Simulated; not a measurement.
**Lu: pressure series**

Take Lu in the hcp (Mg type) structure (space group P6_3/mmc, No. 194; a = 3.4451 Å, c = 5.3488 Å) as the base.

Cell and atoms are relaxed at each pressure.

All numbers come from PBEsol (plane waves to 420 eV, PAW, no SOC).

Notes on the quantities. enthalpy: H = E + PV relative to the base's energy.

```
change            lattice parameter a       enthalpy
----------------  -------------------  -------------
base                          3.445 Å              –
pressure −2 GPa               3.493 Å  -0.35 eV/atom
pressure −1 GPa               3.468 Å  -0.17 eV/atom
pressure 0.3 GPa              3.439 Å  +0.05 eV/atom
pressure 0.7 GPa              3.430 Å  +0.12 eV/atom
pressure 1.5 GPa              3.413 Å  +0.25 eV/atom
pressure 3 GPa                3.384 Å  +0.50 eV/atom
pressure 5 GPa                3.349 Å  +0.82 eV/atom
pressure 7.5 GPa              3.307 Å  +1.21 eV/atom
pressure 10 GPa               3.268 Å  +1.58 eV/atom
```

Load acts through the strain it causes; cell and atoms are relaxed under it. No phonon test of stability was made. Competing high-pressure phases were not computed.

The program is a code for electronic structure.
